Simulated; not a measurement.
Substrate model: beta-cristobalite SiO2(111) with single silanols, 2x2 cell, lowest Si atoms H-capped and held; cell 10.3 x 10.3 Å at 60°; in-plane lattice constant set by hand; about 7 Å thick over the host's atoms, 24 atoms held. All values below come from PBE-D3(BJ) (plane waves to 420 eV, PAW). k mesh 1 x 1 x 1. The slab states were run without spin polarisation. No Hubbard U. A thicker slab, a larger cell or a denser mesh can move such energies by a tenth of an eV or more. All energies are electronic energies at 0 K, without vibrations. Each state was relaxed from one prepared geometry.

End state of this step: the surface fragment of TiCl4 exchanges a second ligand with a neighbouring O-H group. Atoms near the product:

```csv
atom,x (Å),y (Å),z (Å)
O(48),0.223,-1.159,9.033
H(49),2.375,0.487,11.367
O(52),2.282,4.144,9.159
H(53),2.825,4.756,9.685
O(54),4.653,-0.333,9.219
H(55),4.207,0.350,9.757
Ti(a0),0.993,-2.526,9.968
Cl(a2),-0.658,-3.552,11.033
Cl(a3),2.598,1.650,10.818
Cl(a4),2.227,-1.717,11.622
```

### Question
What energy does it take to move HCl into the gas, one a cell, with the surface relaxed behind it, and what are its closest contacts before it leaves?

### Answer
0.27 eV. Its closest contacts to the rest of the cell: H(49)...Cl(a4) 2.22 Å, Cl(a3)...H(55) 2.32 Å, H(49)...H(55) 2.44 Å.

The cristobalite slab is an idealised model of a hydroxylated silica surface, not a relaxed bulk phase.
